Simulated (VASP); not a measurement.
MgF2: band gap against strain

MgF2 (rutile, P4_2/mnm, 11.269 Å³/atom and stress up to 0.30 GPa in the relaxed cell, c along z) under an equal strain ε along all three axes. PBE in VASP (plane waves, PAW), 600 eV, 8×8×10 Γ-centred mesh, Gaussian smearing 0.05 eV; ions are relaxed, or left where forces stay under 0.02 eV/Å, within the symmetry of each cell. Gaps are the smallest on the run's k-mesh, which can miss an edge that lies off it, without spin-orbit coupling; in all rows the valence edge lies at Γ and the conduction edge at Γ.

Here s stands for strain and Eg for gap.

| strain (%) | gap (eV) |
|---|---|
| -3.00 | ? |
| -1.50 | 7.166 |
| -1.00 | 7.061 |
| -0.50 | 6.958 |
| 0.00 | 6.856 |

Taking a straight line for Eg over the 4 complete rows: Means: s -0.75000, Eg 7.0103. About the means, the sum of products is -0.25825 and the sum of squares of s is 1.2500; the slope is their ratio. Least squares gives Eg = 6.8553 - 0.20660·s. Residuals (row less fit): 0.0008, -0.0009, -0.0006, 0.0007; standard error 0.0011 (degrees of freedom: 2). Over these rows the gap moves by -20.66 ± 0.10 eV per unit strain, or -6.9 eV per unit of ln V.

**Question.** What does the fit predict for Eg at s = -3.00, and how far is the calculated value from it?

**Answer.** Eg = 6.8553 - 0.20660 × (-3.0) = 7.4751 eV. The calculation gives 7.494 eV, 0.0189 eV above the prediction (3.0 % of the range of Eg in the table). The row lies outside the fitted rows, so this is an extrapolation. From the scatter of the fitted rows alone, a prediction at this place has a standard error of 0.0025 eV, so the miss is 7.6 times that.

A polynomial of degree 2 through the 6 other runs of the series gives 7.493 there, so most of the miss is curvature that the fit leaves out. Other structures, which can take over under pressure, weren't tried. Rows are the converged runs of the series near zero and its far end, less any whose ions stayed unrelaxed beside relaxed ones; series whose fitted rows scatter by over a few per cent of the range, as at a crossing or softening among them, aren't shown in this form. Most that stay on the fit to the last digits aren't either.
